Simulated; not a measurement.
Consider the energy of the reaction as written. Reaction: 2 cell B → cell A. The sign is products less reactants.

Cell A: a slab of SnO (P4/nmm) cut along (001), 8 atoms, square cell of 3.84 Å (14.7 Å²), symmetry P4/nmm, 7.1 Å thick under 16 Å of vacuum, in-plane vectors held at the crystal's; planes from bottom to top: (Sn | O2 | Sn) × 2, in two layers with no bond between them; all atoms within 0.5 Å of the crystal's sites, so no reconstruction; spin state with PBE: run without spin, k-point mesh 8×8×1.
```
CELL_PARAMETERS angstrom
      3.83594     0.00000     0.00000
      0.00000     3.83594     0.00000
      0.00000     0.00000    22.99817
ATOMIC_POSITIONS crystal
  Sn 0.00000 0.50000 0.44640
  Sn 0.50000 0.00000 0.34484
  O  0.50000 0.50000 0.39567
  O  0.00000 0.00000 0.39567
  Sn 0.00000 0.50000 0.65516
  Sn 0.50000 0.00000 0.55360
  O  0.50000 0.50000 0.60433
  O  0.00000 0.00000 0.60433
```

Cell B: a layer of SnO (P4/nmm), 4 atoms, square cell of 3.84 Å (14.7 Å²), symmetry P4/nmm, 2.4 Å thick under 16 Å of vacuum, in-plane vectors held at the crystal's; planes from bottom to top: Sn | O2 | Sn; all atoms within 0.5 Å of the crystal's sites, so no reconstruction; spin state with PBE: run without spin, k-point mesh 8×8×1.
```xyz
4
Lattice="3.8359 0.0000 0.0000 0.0000 3.8359 0.0000 0.0000 0.0000 18.2399" Properties=species:S:1:pos:R:3 pbc="T T T"
Sn     0.0000     1.9180    10.2964
Sn     1.9180     0.0000     7.9435
O      1.9180     1.9180     9.1200
O      0.0000     0.0000     9.1200
```

Computed with an electronic-structure code (plane waves, PAW), its PAW set soft_1, cutoff 420 eV, 500 eV for r2SCAN. The structures are at rest with PBE+D3(BJ), within the held lattices; other levels are single points on them. HSE06 runs on coarser k-point meshes, mended by the PBE difference between the two meshes. Neutral cells; Fermi-Dirac smearing of at most 0.05 eV in the solids, energies taken to zero width. The lattices are those relaxed with PBE+D3(BJ), so at other levels the solids can be strained, which adds to the spread. A dispersion term (D3(BJ), or D4 for r2SCAN) was computed beside these levels and is taken off wherever the name lacks it. Nuclei at rest; no vibrational terms. The structures are the rest points that the relaxations reached, not proven lowest. The runs are scalar-relativistic, without spin-orbit coupling. No correction for cell size.

Q: Predict the value from r2SCAN.

A: -0.21 eV, for 2 cell B → cell A.

Q: What do the other levels give, and how wide is the spread?

A: 
```csv
Method,value (eV),less r2SCAN
PBE,-0.11,0.10
PBE+D3(BJ),-0.48,-0.27
r2SCAN+D4,-0.38,-0.17
HSE06,-0.15,0.06
```

The levels span 0.37 eV, from PBE+D3(BJ) (-0.48) to PBE (-0.11).

The program is a first-principles code.
